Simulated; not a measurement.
Mg2Ge under load (space group I4/mmm), the program with r2SCAN with spin-orbit coupling, rigid bands. Condition of this run: biaxial stress xx = yy = -1 GPa (compression positive) (the target of the relaxation). Band gap 0.34 eV, N_c = 5.14e18 cm⁻³ and N_v = 1.17e19 cm⁻³ at 300 K, conductivity masses along y (a = (0.00, 3.21, 3.18) Å; b = (3.21, 0.00, 3.18) Å; c = (3.21, 3.21, 0.00) Å) of 0.240 mₑ (electrons) and 0.455 mₑ (holes). Take k_BT = 0.02585 eV.

Question: Find the intrinsic carrier density and the intrinsic Fermi level.

Answer: n_i = √(N_c N_v) exp(−E_g/2k_BT) = 7.75e18 × exp(−6.58) = 1.1e16 cm⁻³. The level lies (k_BT/2) ln(N_v/N_c) = 11 meV from mid-gap (positive towards the conduction band). Each 0.1 eV added to the gap lowers n_i by a factor of 6.9.

Question: What built-in voltage has an abrupt junction with N_A = 1e17 and N_D = 1e17 cm⁻³, all dopants ionised?

Answer: V_bi = E_g/e − (k_BT/e) ln(N_c N_v/(N_A N_D)) = 0.34 − 0.02585 × 8.70 = 0.12 V, for the computed gap.

Question: What thermal injection velocity √(2k_BT/πm) limits a ballistic channel along the direction named?

Answer: 1.10e7 cm/s for electrons and 7.98e6 cm/s for holes, a ratio of √(m_h/m_e) = 1.38, for dilute carriers.

Rigid bands with the computed gap; masses take one relaxation time for all states.
